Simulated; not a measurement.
Registries of In-slab on GaN-ML (the planes next to the gap being Ga/N below and In above; GaN-ML a predicted or substrate-bound sheet, here free; layers strained to one cell); energies are over the lowest registry tried, which need not be among these:

A. parallel, shifted by (2/3,1/3), started at 3.1 Å; facing In atop N
B. antiparallel, no shift, started at 3.1 Å; facing atoms over hollows or bridges
C. parallel, shifted by (1/3,2/3), started at 3.1 Å; facing In atop Ga

Values marked by level come from PBE+D3(BJ) (plane waves to 420 eV, PAW); PBE (plane waves to 420 eV, PAW); r2SCAN (plane waves to 500 eV, PAW). Geometries and values that name no level are of the first. Spin–orbit coupling is left out. A dipole correction is on.

Order them by energy over the lowest registry, lowest first.

A (0.0 meV/Å²), B (3.8 meV/Å²), C (4.3 meV/Å²)
